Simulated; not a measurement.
Start from PbTe in the rock salt structure (space group Fm-3m, No. 225; a = 6.4420 Å).

Now apply this change: an isotropic linear strain of +2.28 %, atoms relaxed at fixed cell.

Levels (PAW): PBEsol (420 eV, no spin-orbit coupling); r2SCAN (500 eV, scalar-relativistic without spin-orbit coupling); HSE06 (420 eV, no spin-orbit coupling).

One geometry, relaxed with PBEsol, under each level:

| level | band gap | lowest conduction level above the VBM at special points | electron mass | hole mass | pressure |
|---|---|---|---|---|---|
| PBEsol | 0.78 eV | L 0.78 eV; W 1.70 eV; X 3.47 eV; U 3.50 eV | 0.30 mₑ along k, 0.10 mₑ across (at L) | 0.47 mₑ along k, 0.093 mₑ across (at L) | -2.59 GPa |
| r2SCAN | 1.14 eV | L 1.14 eV; W 1.96 eV; X 3.84 eV; U 3.82 eV | 0.35 mₑ along k, 0.12 mₑ across (at L) | 0.60 mₑ along k, 0.095 mₑ across (at L) | -0.99 GPa |
| HSE06 | 1.25 eV | L 1.25 eV; W 2.19 eV; X 3.97 eV; Γ 4.68 eV | – | – | – |

Single points use the geometry relaxed with PBEsol. Their cutoffs differ, which shifts pressures a little. HSE06 gaps are upper bounds (no full band path). Spin-orbit coupling, missing from the scalar runs, can matter with Pb and Te. Effective masses come from finite differences of ±0.01 Å⁻¹. Along k means along the line from Γ to the band edge. No phonon test of stability was made.
